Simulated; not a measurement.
A bare Mo wire along [100], 21 atoms a period, stretched and compressed along its axis from its relaxed period of 3.120 Å, atoms relaxed at each length.

Calculation: PBE (plane waves to 420 eV, PAW). Mesh 1×1×20. No spin polarisation, so a magnetic state wasn't tested. It repeats along c; a and b span vacuum. An idealised model, cut from the bulk lattice. It keeps the symmetry and period of its start, so it need not be a minimum against all distortions. Values not marked SOC lack spin–orbit coupling. Buckling under compression is shut out by symmetry and the short period. Energies are free energies at a Fermi–Dirac width of 0.05 eV, from the unstrained cell.

```json
[
 {"strain (%)": "-3.0", "energy (meV a period)": "+315", "axial force (nN)": "-10.84"},
 {"strain (%)": "-1.5", "energy (meV a period)": "+77", "axial force (nN)": "-5.36"},
 {"strain (%)": "0.0", "energy (meV a period)": "0", "axial force (nN)": "-0.01"},
 {"strain (%)": "+1.5", "energy (meV a period)": "…", "axial force (nN)": "…"},
 {"strain (%)": "+3.0", "energy (meV a period)": "…", "axial force (nN)": "…"},
 {"strain (%)": "+6.0", "energy (meV a period)": "+970", "axial force (nN)": "+14.69"}
]
```

**Question.** Complete the blanks.

**Answer.** 
- +3.0, energy (meV a period): +271
- +3.0, axial force (nN): +8.79
- +1.5, energy (meV a period): +71
- +1.5, axial force (nN): +4.77
